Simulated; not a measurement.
Here is the system:

```
SnTe
1.0
   -0.05186     3.17496     3.18670
    3.17496    -0.05186     3.18670
    3.12310     3.12310     0.00000
Sn Te
1 1
Direct
  0.00000   0.00000   0.00000
  0.50000   0.50000   0.50000
```

These are r2SCAN with spin-orbit coupling, rigid bands (plane waves, PAW) values and carry that method's errors. Condition of this run: uniaxial stress along [110] of 1 GPa (compression positive) (the target of the relaxation). Cell: cell and atoms relaxed with r2SCAN, then loaded as said.

### Question
Is this a good metal at this level?

### Answer
No. No gap is resolved, and few carriers conduct, as in a semimetal or a zero-gap semiconductor. N(E_F) = 0.0138 states/eV a cell at 300 K and the Drude plasma energy along x and y is 0.35 eV, more than ten times under that of a typical simple or noble metal.
